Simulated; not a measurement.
A 65-atom cell of As interstitial in silicon, charge +1, off equilibrium (a step of a relaxation). Method: PBE, PAW (plane waves to 420 eV). 2×2×2 shifted k-points, no spin polarisation. The relaxation began from the geometry relaxed at the charge before, with small random moves. Other starts of this defect can end lower.

```
65
Lattice="10.940 0.000 0.000 0.000 10.940 0.000 0.000 0.000 10.940" Properties=species:S:1:pos:R:3 pbc="T T T"
Si     0.010    -0.026    -0.025
Si    -0.036     2.646     2.653
Si     1.398     1.330     1.326
Si     1.179     4.039     4.068
Si     2.747    -0.027     2.719
Si     2.756     2.719    -0.021
Si     4.091     1.291     4.090
Si     4.096     4.116     1.335
Si    -0.002    -0.020     5.457
Si    -0.013     2.738     8.234
Si     1.310     1.296     6.908
Si     1.377     4.092     9.575
Si     2.752    -0.026     8.217
Si     2.680     2.570     5.490
Si     4.114     1.342     9.577
Si     4.175     4.059     6.968
Si    -0.001     5.458    -0.023
Si    -0.009     8.223     2.743
Si     1.302     6.907     1.306
Si     1.377     9.576     4.101
Si     2.735     5.518     2.541
Si     2.749     8.220    -0.019
Si     4.164     7.015     4.082
Si     4.122     9.574     1.344
Si    -0.032     5.457     5.465
Si     0.057     8.159     8.165
Si     1.430     6.780     6.788
Si     1.371     9.549     9.550
Si     2.757     5.461     8.242
Si     2.756     8.242     5.465
Si     4.116     6.835     9.575
Si     4.120     9.576     6.845
Si     5.495     0.008     0.006
Si     5.453     2.743     2.794
Si     6.818     1.392     1.402
Si     6.927     4.103     4.083
Si     8.208     0.010     2.724
Si     8.200     2.719     0.012
Si     9.579     1.335     4.093
Si     9.578     4.089     1.340
Si     5.495    -0.020     5.467
Si     5.560     2.644     8.254
Si     6.888     1.331     6.816
Si     6.870     4.097     9.578
Si     8.235    -0.029     8.197
Si     8.231     2.715     5.466
Si     9.570     1.351     9.579
Si     9.577     4.090     6.842
Si     5.490     5.462    -0.019
Si     5.564     8.255     2.648
Si     6.880     6.814     1.334
Si     6.870     9.573     4.095
Si     8.233     5.464     2.718
Si     8.239     8.194    -0.021
Si     9.575     6.835     4.091
Si     9.569     9.574     1.358
Si     5.673     5.478     5.523
Si     5.466     8.227     8.226
Si     6.915     6.905     6.907
Si     6.857     9.574     9.578
Si     8.229     5.464     8.220
Si     8.229     8.213     5.459
Si     9.605     6.841     9.552
Si     9.601     9.544     6.837
As     3.415     4.782     4.745
```

### Question
Which atoms (counted from 1) feel the largest forces, and how much energy is released by the end of this relaxation?

### Answer

```csv
atom,Fx,Fy,Fz,size (eV/Å)
Si8,0.56,-0.53,-0.19,0.80
Si21,-0.41,0.24,0.19,0.51
Si34,-0.22,0.33,-0.18,0.43
Si36,-0.31,-0.25,0.15,0.42
Si7,0.20,0.24,0.21,0.37
Si23,0.24,-0.12,-0.18,0.32
```
Relaxation lowers the energy by 0.074 eV.
